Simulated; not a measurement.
Start from HgBr2 in the rutile structure (space group P4_2/mnm, No. 136; a = 7.298 Å, c = 4.017 Å; a hypothetical phase, not in the database extracts checked; made of chains).

(Cell as relaxed with PBE.)

Levels (PAW): PBE (420 eV, spin-orbit coupling left out); r2SCAN (500 eV, without spin-orbit coupling).

Each level relaxes its own structure.

| base | PBE | r2SCAN |
|---|---|---|
| volume per atom | 35.65 Å³ | 32.77 Å³ |
| lattice parameter a | 7.298 Å | 7.008 Å |
| band gap | 1.03 eV | 1.23 eV |

It is then changed as follows: Cd takes the place of Hg on all its sites, then cell and atoms are relaxed.

```tsv
quantity	PBE	r2SCAN
shift of the gap caused by the change	+0.54 eV	+0.88 eV
valence-band top at Γ (three highest levels, from the VBM)	0.00, -0.26, -0.26 eV	0.00, -0.35, -0.35 eV
shortest interatomic distance	2.753 Å	2.747 Å
electron mass	0.21 mₑ along c, 0.29 mₑ across (at Γ)	0.23 mₑ along c, 0.28 mₑ across (at Γ)
```

PBE's shift of the gap caused by the change lies 0.34 eV below r2SCAN's; PBE's shortest interatomic distance lies 0.0065 Å above r2SCAN's (0.2 %). Neither level is exact; r2SCAN is the comparison here, not a measurement.

With Hg present, leaving out spin-orbit coupling can change the band edges. Masses are band curvatures over ±0.01 Å⁻¹ around the edge. Whether these cells are dynamically stable was not tested. As relaxed here, CdBr2 is a hypothetical phase, not in the database extracts checked. No dispersion term is included, though the starting HgBr2 is made of chains, so the spacings between them can come out too wide.
